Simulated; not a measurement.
Consider Se (space group P3_121, No. 152; a = 4.507 Å, c = 4.989 Å; made of chains).

The change: a hydrostatic pressure of 0.9 GPa.

Levels (PAW, earlier PAW set): r2SCAN (500 eV, without spin-orbit coupling); HSE06 (420 eV, scalar-relativistic without spin-orbit coupling).

The geometry is relaxed with r2SCAN.

- r2SCAN band gap = 1.13 eV

With HSE06 at the same geometry, the band gap increases by 0.50 eV, from 1.13 eV to 1.63 eV.

Single points use the geometry relaxed with r2SCAN. Their cutoffs differ, which shifts pressures a little. The hybrid gap comes from the SCF mesh plus the semilocal run's edge points and a few special points and is an upper bound. Load acts through the strain it causes; cell and atoms are relaxed under it. No phonon test of stability was made. No dispersion term is included, though the crystal is made of layers, chains or molecules, so its spacings can come out too wide.
